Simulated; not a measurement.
Start from AlN in the wurtzite structure (space group P6_3mc, No. 186; a = 3.1302 Å, c = 5.0180 Å). Axes: x lies along a and z along c of the hexagonal cell.

Computed with PBE (plane waves to 420 eV, PAW, scalar-relativistic without spin-orbit coupling).

For the base:

```
Quantity                              Result
---------------------  ---------------------
Gap character                    direct at Γ
Valence-band top at Γ  0.00, -0.20, -0.20 eV
Band gap                             4.03 eV
```

Perturbation: tensile biaxial strain of 3.00 % in the plane normal to [001], as in epitaxy on a mismatched substrate; the out-of-plane cell vector and the atoms relax.

Problem. Estimate the electron mass in the strained crystal, and the effect of the strain on the gap character, valence-band top at Γ and band gap.

Solution. The electron mass in the strained crystal is 0.27 mₑ (at Γ); the gap character stays direct at Γ; the valence-band top at Γ (three highest levels, from the VBM) goes from 0.00, -0.20, -0.20 eV to 0.00, -0.53, -0.53 eV; the band gap shrinks by 0.59 eV to 3.44 eV.

Effective masses come from finite differences of ±0.01 Å⁻¹. Whether these cells are dynamically stable was not tested.

The program is an electronic-structure code.
